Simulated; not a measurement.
The parent structure is a 24-atom supercell of SnS2 in the CdI2 type structure (space group P-3m1, No. 164; layered, stacked along the Cartesian z axis) at its relaxed geometry.

```xyz
24
Lattice="7.3388 0.0000 -5.8062 -3.6694 6.3556 0.0000 7.3388 0.0000 5.8062" Properties=species:S:1:pos:R:3 pbc="T T T"
Sn     0.0000     0.0000     0.0000
Sn    -1.8347     3.1778     0.0000
Sn     3.6694     0.0000     0.0000
Sn     1.8347     3.1778     0.0000
Sn     7.3388     0.0000     0.0000
Sn     5.5041     3.1778     0.0000
Sn    11.0082     0.0000     0.0000
Sn     9.1735     3.1778     0.0000
S      7.3388     2.1185    -4.3279
S      5.5041     5.2963    -4.3279
S      3.6694     2.1185     1.4783
S      1.8347     5.2963     1.4783
S      7.3388     2.1185     1.4783
S      5.5041     5.2963     1.4783
S     11.0082     2.1185     1.4783
S      9.1735     5.2963     1.4783
S      9.1735     1.0593    -1.4783
S      7.3388     4.2371    -1.4783
S      5.5041     1.0593     4.3279
S      3.6694     4.2371     4.3279
S      1.8347     1.0593    -1.4783
S      0.0000     4.2371    -1.4783
S      5.5041     1.0593    -1.4783
S      3.6694     4.2371    -1.4783
```

The values are results of PBE-D3(BJ), no spin-orbit coupling, not measurements.

Before the change:

The pressure is 0.0 GPa. The gap of the supercell is 1.26 eV and the mean distance from the defect site to its nearest host atoms is 2.58 Å.

Now apply this change: one Sn atom is replaced by S, atoms relaxed at fixed cell, starting from a slightly rattled geometry.

What does the calculation give for the pressure after the change?

The pressure goes from zero to -1.1 GPa.

What happens to the total moment of the cell?

The total moment of the cell is 0.0 μB.

Predict the new largest displacement of a host atom from its site in the perfect cell.

The largest displacement of a host atom from its site in the perfect cell amounts to 0.12 Å.

Predict the new gap of the supercell.

The gap of the supercell shrinks by 0.02 eV, from 1.26 eV to 1.24 eV.

How does this affect the mean distance from the defect site to its nearest host atoms?

The mean distance from the defect site to its nearest host atoms drops by 0.107 Å, from 2.58 Å to 2.48 Å.

The magnetic state is the one reached from the starting moments; the real material's order can differ, and small cells can't hold many antiferromagnetic ones. In so small a cell the defect repeats every few ångströms: this is an ordered compound, not a dilute defect. Seeded moments were not kept for S on a Sn site (antisite). The defect cell is spin-polarised and ends with 0.0 μB.
